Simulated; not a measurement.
Competing configurations of interstitial Al in 4H silicon carbide, charge +3, each relaxed. Neighbours of the defect centre in Å:

A. started at split with Si(k): C 1.87, C 2.06, C 2.06, Si 2.25, Si 2.26
B. started at void with 3C3Si nearest: C 1.95, C 1.96, C 1.96, Si 2.29, Si 2.29, Si 2.29

Method: PBE, PAW (plane waves to 420 eV). Set-up: 96-site cell; 2×2×2 shifted k-points; host gap 2.23 eV; charged states image-corrected; corrections reach 2.1 eV, so highly charged states may be off by several tenths; flagged in the runs: for some of the defects a doubtful potential alignment, a host whose relaxation on this sampling wasn't shown to rest, a strain field that reaches the edge of the cell.

B is the lowest of those found; A lies 1.38 eV above it.
